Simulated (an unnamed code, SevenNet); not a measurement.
## L1₀ (CuAu-type) CoPt: properties by level of theory

Reference values: lattice constant a 2.694 Å (measured, temperature not stated, no zero-point or thermal correction, P4/mmm two-atom cell, a_fct/√2; as tabulated in Karoui et al. (2013), arXiv:1204.5845); lattice parameter c 3.707 Å (measured, temperature not stated, no zero-point or thermal correction; as tabulated in Karoui et al. (2013), arXiv:1204.5845).

```csv
level (code),equilibrium lattice constant a (Å),c axis length (Å)
SevenNet-0,2.702,?
LDA (unnamed code),?,3.618
PBE-D4 (unnamed code),?,?
rVV10 (unnamed code),?,?
```

Question: Complete the blanks.

Answer: 
- SevenNet-0, c axis length (Å): 3.720
- LDA (unnamed code), equilibrium lattice constant a (Å): 2.638
- PBE-D4 (unnamed code), equilibrium lattice constant a (Å): 2.675
- PBE-D4 (unnamed code), c axis length (Å): 3.681
- rVV10 (unnamed code), equilibrium lattice constant a (Å): 2.721
- rVV10 (unnamed code), c axis length (Å): 3.744

Differences from the reference values (errors of the level alone only where the reference is corrected to a static lattice):

```tsv
level	lattice constant a (%)	lattice parameter c (%)
SevenNet-0	+0.30	+0.35
LDA	-2.08	-2.40
PBE-D4	-0.71	-0.70
rVV10	+1.00	+1.00
```

Nearest: lattice constant a, not ranked (reference at room or unstated temperature); lattice parameter c, not ranked (reference at room or unstated temperature). Empirical potentials aren't ranked on values they can be fitted to.

Machine-learned potentials (SevenNet-0) are trained on DFT data: a solid inside that data is no test of them.

Caveats: the unnamed code's density-functional and Hartree–Fock values are scalar-relativistic unless marked +SOC, with PAW data made under PBE.

Spin-polarised runs: LDA (parallel moments), PBE-D4 (parallel moments), rVV10 (parallel moments).

Differences are worked out from the printed values.

The computed numbers hold no vibrational or temperature effects.
